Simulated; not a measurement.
For CsCl type RbAu at 300 K, quasi-harmonic lattice dynamics with DFT at the PBE level gives a volume expansion coefficient α_V = 250.01 × 10⁻⁶ K⁻¹, an isothermal bulk modulus B_T = 8.1 GPa, a molar volume V_m = 47.213 cm³/mol and C_V = 49.68 J/(mol K). The cell is a database entry relaxed within its symmetry; it need not be the phase found at ambient conditions. Spin-orbit coupling is not included.

Problem. Work out the Grüneisen parameter, C_P and the adiabatic bulk modulus.

Solution (with B_T carried unrounded, so the last digits differ slightly from those that 8.1 GPa gives). γ = α_V B_T V_m / C_V = 1.93. C_P − C_V = α_V² B_T V_m T = 7.19 J/(mol K), so C_P = 56.87 J/(mol K). B_S = B_T C_P/C_V = B_T (1 + α_V γ T) = 9.3 GPa.
